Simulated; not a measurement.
Worked calculations on one periodic cell of amorphous Zr24O48: Zr24O48, 72 atoms, volume 940.1 Å³, made by a melt-quench on the CHGNet potential and relaxed with DFT. O atoms were pushed apart under 1.9 Å during the dynamics, to hinder bonds among them. It is a model cell: composition and starting density were chosen by hand, and all elements were melted together. Cycles of charging were run to anneal it. Level of theory: PBE, scalar-relativistic without spin-orbit coupling (plane waves to 420 eV, PAW). Sampling: a 2×2×2 Γ-centred mesh; Fermi-Dirac width 0.02 eV; no spin polarisation. Its volume was relaxed, its shape was held as a cube, and it stands at a mean pressure of 0.0 GPa with stress components up to 2.1 GPa; the relaxation ran on the zone centre alone. Its density went from a set 4.92 to 5.22 g/cm³. The cell is small and was quenched far faster than a real film, so it is one sample of the glass.

Q: Count formal charges (Zr +4, O -2). What does the count lead one to expect at the Fermi level, and what does the calculation give?

A: 24 × (+4) + 48 × (-2) = 0. The charges balance, so the anion-derived valence states can be full and a gap can open. On this mesh the highest filled and lowest empty level lie 3.40 eV apart, the PBE gap of this cell, with a localised state at one edge or both.

Four energies for an added electron at PBE on the zone centre alone (charged cells in a uniform background, spin-polarised): neutral at the neutral geometry -127763.292 eV; charged at the neutral geometry -127750.742 eV; charged and relaxed -127750.906 eV; neutral at the charged geometry -127762.956 eV.

Q: Find the two relaxation energies and their sum, the reorganisation energy.

A: On charging: -127750.742 − (-127750.906) = 0.164 eV. On discharging: -127762.956 − (-127763.292) = 0.336 eV. The sum is 0.500 eV. The carrier's level spreads over 8 of the 72 atoms' worth, so it counts as partly localised, most on one Zr atom with neighbours O 2.03 Å, O 2.05 Å, O 2.13 Å, O 2.22 Å, O 2.27 Å, O 2.31 Å, O 2.32 Å (neutral geometry). The values are uncorrected: the image energy of a point charge in this cell, 2.84 × 14.40 / (2 × 9.8) = 2.1 eV before screening, is screened by electrons alone at the fixed geometry and by ions too after relaxing, and the carrier can be spread before it relaxes, so each term can be off by up to that value times 1/ε∞, some tenths of an eV. PBE's self-interaction favours spread-out carriers, so a hybrid can localise more.

Four energies for a hole at PBE on the zone centre alone (charged cells in a uniform background, spin-polarised): neutral at the neutral geometry -127763.292 eV; charged at the neutral geometry -127772.180 eV; charged and relaxed -127772.434 eV; neutral at the charged geometry -127762.477 eV.

Q: Find the two relaxation energies and their sum, the reorganisation energy.

A: On charging: -127772.180 − (-127772.434) = 0.254 eV. On discharging: -127762.477 − (-127763.292) = 0.815 eV. The sum is 1.069 eV. The carrier's level spreads over 3 of the 72 atoms' worth, so it counts as localised, most on one O atom with neighbours Zr 1.98 Å, Zr 2.06 Å, Zr 2.26 Å (neutral geometry). The values are uncorrected: the image energy of a point charge in this cell, 2.84 × 14.40 / (2 × 9.8) = 2.1 eV before screening, is screened by electrons alone at the fixed geometry and by ions too after relaxing, and the carrier can be spread before it relaxes, so each term can be off by up to that value times 1/ε∞, some tenths of an eV. PBE's self-interaction favours spread-out carriers, so a hybrid can localise more.

The cell was scaled and its atoms relaxed again at each volume (the zone centre alone): 855.5 Å³, 5.44 GPa; 940.1 Å³, -0.03 GPa; 968.3 Å³, -2.18 GPa.

Q: Estimate the bulk modulus over this range from B = −dP/d ln V.

A: Between the ends: −(-2.18 − 5.44) / ln(968.3/855.5) = 62 GPa, a mean over the range at 0 K with the atoms relaxed. It is no purely elastic modulus: some atoms shifted markedly within the cell at the smallest volume, and such rearrangement relieves pressure. The pressure accordingly rises less steeply on compression than it falls on expansion, whereas a solid that keeps its structure normally stiffens when compressed.
